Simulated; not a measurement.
## A computed series for WSe2: element substitutions

Consider WSe2 in the 2H-MoS2 type structure (space group P6_3/mmc, No. 194; a = 3.230 Å, c = 12.411 Å; layered, stacked along the Cartesian z axis).

Each row replaces one element on all its sites; cell and atoms are relaxed.

Computed with PBEsol-D3(BJ) (PAW; 420 eV plane waves; scalar-relativistic without spin-orbit coupling), earlier PAW set.

| variant | c/a ratio | lattice parameter a |
|---|---|---|
| base | 3.842 | 3.230 Å |
| W → Re | 4.038 | 3.116 Å |
| W → C | … | … |
| W → Ta | … | … |

Question: Some entries are withheld; estimate them.

Answer: 
- W → C, c/a ratio: 3.840
- W → C, lattice parameter a: 2.980 Å
- W → Ta, c/a ratio: 3.643
- W → Ta, lattice parameter a: 3.371 Å

No phonon test of stability was made. As relaxed here, ReSe2 and Se2C are hypothetical phases, not in the database extracts checked. All final runs are without spin polarisation. ReSe2 has a high density of states at the Fermi level and may be magnetic at this level.
